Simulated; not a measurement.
Output of an unnamed-code run (abridged):

```
WARN basis.ecutwfc = 420 eV, the default
Pseudopotentials: kind: paw
Pseudopotential: Nb, paw, valence charge 13
Crystal: 1 atoms, lattice volume = 17.451 Å³
Basis set: ecut = 420 eV, 321 PW (Γ), exchange–correlation on 40×40×40 points (8 copies of the dense FFT grid, shifted against one another)
Bands: 11, of which v1, the nominal top of the filled ones, is band 7 counted from 1 (6 counted from 0)
Symmetry: 48 space group operations
Space group: Im-3m (ITA 229), of the structure as read, at distance tolerance 2.6e-5 Å
k-points: 56 of 1331
Initial density: superposition of atomic densities (chi_scale 0.1, normalization cell)
Initial wavefunctions: pseudopotential atomic-orbital guess
Eigensolver: davidson
Functional: x = pbe(κ = 0.804, μ = 0.2195149727645171), c = pbe(β = 0.06672455060314922)
SCF iter   1: F=—  HF=-4552.717104 eV  |F-HF|=—  |Δ(HF+E_count)|=         —  Δρ=7.84e-2  dr2=1.17e0  ethr=3.10e-3  ⟨swp⟩=5.0  Hψ=3465  notcnv=0
all-band conjugate gradients solve this SCF's bands
preconditioner: auto → none
SCF iter   2: F=—  HF=-4552.293255 eV  |F-HF|=—  |Δ(HF+E_count)|=   4.24e-1  Δρ=2.60e-2  dr2=5.08e-2  ethr=3.10e-3  ⟨swp⟩=2.6  Hψ=1617  notcnv=0  defer=23
SCF iter   3: F=—  HF=-4552.288855 eV  |F-HF|=—  |Δ(HF+E_count)|=   4.40e-3  Δρ=9.88e-3  dr2=6.07e-3  ethr=3.91e-4  ⟨swp⟩=2.0  Hψ=808  notcnv=0  defer=23
SCF iter   4: F=—  HF=-4552.289088 eV  |F-HF|=—  |Δ(HF+E_count)|=   2.33e-4  Δρ=4.52e-4  dr2=1.01e-5  ethr=4.67e-5  ⟨swp⟩=1.1  Hψ=613  notcnv=0  defer=23
SCF iter   5: F=—  HF=-4552.289116 eV  |F-HF|=—  |Δ(HF+E_count)|=   2.80e-5  Δρ=1.11e-4  dr2=5.31e-7  ethr=7.76e-8  ⟨swp⟩=2.0  Hψ=931  notcnv=0  defer=23
SCF iter   6: F=-4552.289116 eV  HF=-4552.289116 eV  |F-HF|=1.61e-8  |Δ(HF+E_count)|=   7.68e-8  Δρ=2.47e-5  dr2=3.48e-8  ethr=7.69e-10  ⟨swp⟩=6.5  Hψ=2785  notcnv=0
SCF 1 converged in 6 iterations: F = -4552.289116 eV  dr2 = 3.48e-8
SCF converged after 6 iterations
Free energy (F): -4552.289116 eV
Harris-Foulkes:  -4552.289116 eV  (|F-HF|=1.61e-8)
Internal energy: -4552.285739 eV  (E = F + TS)
E sigma→0 (E₀):  -4552.287427 eV
Entropy (-TS):   -0.003377 eV (-3.377 meV/atom)
Fermi energy:    18.394379 eV
--- Per-component energies (eV) ---
  E_band       = -58.425993
  E_kinetic    = 374.934711
  E_local      = -628.239210  (includes V_loc(G=0)·N_el)
  E_nonlocal   = 95.043674
  E_hartree    = 209.689996
  E_xc         = -166.373075
  E_vxc        = -201.520960  (∫ρ·V_xc dr)
  E_paw        = -3082.346837  (= ΣΔE_a)
  E_vpaw       = -118.026326  (= ΣTr[D̂ρ^β])
  E_aug_tail   = 0.000042  (compensation charges beyond the density's cutoff)
  E_ewald      = -1354.995040
  E_smearing   = -0.003377  (= −TS)
  E_closure    = -0.000000  (closes the sum)
  Σ components = -4552.289116   (vs F -4552.289116, Δ=0.00e0)
--- Forces (eV/Å), atoms counted from 1 ---
  atom   1  Nb    -0.00000000     0.00000000     0.00000000
  max |Σ_I F_I| component: 2.21e-32 eV/Å
--- Stress (GPa, compression-positive) ---
        7.752661      -0.000000      -0.000000
        0.000000       7.752661      -0.000000
       -0.000000       0.000000       7.752661
  P = ⅓ Tr σ = 7.7527 GPa (77.527 kbar)
  The stress holds the Pulay correction. Without it, at fixed plane waves, as pw.x and ABINIT print it: P = 7.7290 GPa
--- Band table (eV; the first three rows and the last of 56) ---
  k-point 0: bands = ["-35.8521", "-11.0892", "-11.0892", "-11.0892", "12.4935", "18.8044", "18.8044", "18.8044", "21.8202", "21.8202", "32.6744"]
  k-point 1: bands = ["-35.8304", "-11.2177", "-11.1280", "-11.0903", "12.8416", "18.5894", "18.7445", "19.1439", "21.5119", "21.8219", "32.9532"]
  k-point 2: bands = ["-35.7717", "-11.5531", "-11.2308", "-11.0936", "13.7390", "18.0668", "18.4778", "20.1273", "21.1880", "21.8693", "33.3296"]
  k-point 55: bands = ["-35.3852", "-12.1121", "-12.0882", "-12.0882", "14.6346", "14.6963", "23.6373", "23.6373", "24.1058", "27.3598", "28.6259"]
```

The structure:

```
CELL_PARAMETERS angstrom
     -1.63400     1.63400     1.63400
      1.63400    -1.63400     1.63400
      1.63400     1.63400    -1.63400
ATOMIC_POSITIONS crystal
  Nb 0.00000 0.00000 0.00000
```

Question: Reconstruct the input of this run.

Answer: Other spellings and defaults could give the same log, and not every line can be read from it. The input that was run (DFT, PBE, plane waves, PAW files):

Unnamed-code input:
```yaml
crystal:
  lattice:
    - [-1.63399500, 1.63399500, 1.63399500]
    - [1.63399500, -1.63399500, 1.63399500]
    - [1.63399500, 1.63399500, -1.63399500]
  atoms:
    - { symbol: Nb, position: [0.00000000, 0.00000000, 0.00000000] }
kpoints:
  mp_grid: { grid: [11, 11, 11] }
hamiltonian:
  xc: pbe
  pseudopotentials: { paw: { folder: ./paw }, kind: paw }
scf:
  occupations: { method: gaussian, width: 0.0037 Ry }
output:
  forces: true
  eigenvalues: true
  stress: true
```

The starting cell has typed, rounded lattice constants, without a prior relaxation at this level. Its lattice was rescaled by a random factor within 2.5 % of one. Spin polarisation is off. With a pressure of about 8 GPa the cell is away from its equilibrium volume at this level. The unnamed code's pressure includes its estimate of the finite-basis (Pulay) stress.

The unnamed code is an electronic-structure program.
